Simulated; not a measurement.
The parent structure is HfO₂ (space group P4_2/nmc, No. 137; a = 3.605 Å, c = 5.265 Å). Axes: x, y, z lie along a, b, c of the conventional cell.

Modification: uniaxial strain ε_yy = +0.61 %, all other strain components held at zero, atoms relaxed at fixed cell.

Levels (PAW, earlier PAW set): PBE (420 eV, no SOC); r2SCAN (500 eV, without spin-orbit coupling); HSE06 (420 eV, no SOC); PBE+SOC (600 eV, with spin-orbit coupling).

One geometry, relaxed with PBE, under each level:

```csv
level,band gap,lowest conduction level above the VBM at special points,pressure
PBE,4.65 eV,Γ 4.65 eV; Y 4.99 eV; X 5.03 eV; T 5.11 eV,-1.27 GPa
r2SCAN,5.18 eV,Γ 5.18 eV; Y 5.49 eV; X 5.53 eV; T 5.62 eV,-7.12 GPa
HSE06,?,?,–
PBE+SOC,4.65 eV,Γ 4.65 eV; Y 4.97 eV; X 5.01 eV; T 5.07 eV,–
```

Problem. Give the withheld HSE06 results.

Solution. 
- HSE06, band gap: 6.28 eV
- HSE06, lowest conduction level above the VBM at special points: Γ 6.28 eV; Y 6.65 eV; X 6.69 eV

Single points use the geometry relaxed with PBE. Their cutoffs differ, which shifts pressures a little. HSE06 gaps are upper bounds (no full band path). The spin-orbit shifts are approximate. With Hf present, leaving out spin-orbit coupling can change the band edges. No phonon test of stability was made. This is not the structure that HfO2 has at room temperature and ambient pressure. Labels are those of the standard path for the cell's own space group.
